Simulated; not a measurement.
```
CELL_PARAMETERS angstrom
      3.84704     0.00000     0.00000
     -1.92352     3.33164     0.00000
      0.00000     0.00000    75.54762
ATOMIC_POSITIONS crystal
  Zn 0.00000 0.00000 0.00005
  S  0.00000 0.00000 0.03130
  Zn 0.66667 0.33333 0.04172
  S  0.66667 0.33333 0.07292
  Zn 0.33333 0.66667 0.08333
  S  0.33333 0.66667 0.11453
  Zn 0.00000 0.00000 0.12494
  S  0.00000 0.00000 0.15614
  Zn 0.66667 0.33333 0.16661
  S  0.66667 0.33333 0.19786
  Zn 0.00000 0.00000 0.20834
  S  0.00000 0.00000 0.23958
  Zn 0.66667 0.33333 0.25006
  S  0.66667 0.33333 0.28131
  Zn 0.00000 0.00000 0.29172
  S  0.00000 0.00000 0.32291
  Zn 0.33333 0.66667 0.33339
  S  0.33333 0.66667 0.36464
  Zn 0.00000 0.00000 0.37506
  S  0.00000 0.00000 0.40625
  Zn 0.66667 0.33333 0.41666
  S  0.66667 0.33333 0.44787
  Zn 0.33333 0.66667 0.45827
  S  0.33333 0.66667 0.48947
  Zn 0.00000 0.00000 0.49994
  S  0.00000 0.00000 0.53119
  Zn 0.33333 0.66667 0.54167
  S  0.33333 0.66667 0.57291
  Zn 0.00000 0.00000 0.58339
  S  0.00000 0.00000 0.61464
  Zn 0.33333 0.66667 0.62505
  S  0.33333 0.66667 0.65625
  Zn 0.66667 0.33333 0.66672
  S  0.66667 0.33333 0.69797
  Zn 0.33333 0.66667 0.70839
  S  0.33333 0.66667 0.73959
  Zn 0.00000 0.00000 0.75000
  S  0.00000 0.00000 0.78120
  Zn 0.66667 0.33333 0.79161
  S  0.66667 0.33333 0.82281
  Zn 0.33333 0.66667 0.83328
  S  0.33333 0.66667 0.86453
  Zn 0.66667 0.33333 0.87500
  S  0.66667 0.33333 0.90625
  Zn 0.33333 0.66667 0.91673
  S  0.33333 0.66667 0.94797
  Zn 0.66667 0.33333 0.95839
  S  0.66667 0.33333 0.98958
```

The numbers are results of PBE (plane waves to 420 eV, PAW), not measurements. No spin–orbit coupling; PBE gaps are too small against experiment. Its k-point mesh 9×9×1, Fermi–Dirac width 0.01 eV.

**Question.** Which polytype is this, and how does it compare with the cubic form?

**Answer.** ZnS 24R (hccchhhc), stacking ACBACACABACBABABCBACBCBC, hexagonality 50 %, space group R3m (a stacking that need not occur in nature); +1.4 meV/atom against 3C, layer spacing over a = 0.8182 (ideal 0.8165).
